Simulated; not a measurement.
Consider a 32-atom cell of (Mg,Zn,Cd)O started in the rock salt structure, site fractions Mg 0.375, Zn 0.188, Cd 0.438, short-range order -0.09 in the first shell of the mixed sites (0 is random, a negative value favours unlike neighbours), space group P1 at the end. Its start:

```xyz
32
Lattice="-4.5396 4.5530 4.5687 4.5238 -4.5662 4.5662 4.5554 4.5820 -4.5820" Properties=species:S:1:pos:R:3 pbc="T T T"
Cd     4.6098     2.2800    -2.3132
Mg     4.5965    -0.0191    -0.0489
Cd     4.5047    -2.3135     2.2784
Zn     2.2040     4.3576    -2.0772
Cd     0.0165     0.0112    -0.0248
Zn     2.5451     2.2206     0.0599
Cd     2.3863    -0.0288     2.3093
Mg     4.5965     2.3293     2.2995
Zn     2.1429    -2.6606     4.9410
Cd    -0.0191     4.5683     0.0277
Cd     0.0165     2.3053     2.2692
Mg     2.3205     4.5556     2.2219
Cd     0.0544     0.0117     4.5824
Mg     2.2965     2.3950     4.4810
Mg    -2.2190     4.6115     2.2936
Mg    -2.2431     2.3525     4.4542
O      2.2556     0.3683     4.6425
O     -2.4023     2.4942     2.3906
O      2.2711     4.4276     0.0571
O     -0.0202     2.4367     4.5331
O      2.4126     2.3529     2.1892
O     -0.0644    -0.1099     6.8325
O     -0.0043     6.8823    -0.1695
O      2.4125     0.0913    -0.0725
O     -0.0486     4.5829     2.3771
O      2.2556    -2.3622     1.9121
O      6.6769    -0.0944    -0.2295
O     -0.4627     2.2840    -0.0036
O      2.2711     2.2233    -2.1474
O     -0.3346    -0.0070     2.2875
O      4.6843     2.1582     0.1223
O      4.7631     0.1202     2.1602
```

Computed with PBE (plane waves to 420 eV, PAW). Scalar-relativistic, without spin–orbit coupling; PBE gaps are too small against experiment. Its k-point mesh 3×3×3, Fermi–Dirac width 0.01 eV.

**Question.** Predict the alloy's volume, bond lengths and gap.

**Answer.** volume per atom: 11.81 Å³
Cd–O bonds: 2.341 Å on average, from 2.239 to 2.477 (41)
Mg–O bonds: 2.186 Å on average, from 2.055 to 2.348 (35)
O–Zn bonds: 2.074 Å on average, from 1.988 to 2.161 (12)
check of the structure type: not passed: over a tenth of the atoms count other neighbours than the ideal type within 1.2 times their shortest bond (scaled by covalent radii), so no mixing enthalpy is given
PBE gap over the mesh and listed points off it: 0.44 eV
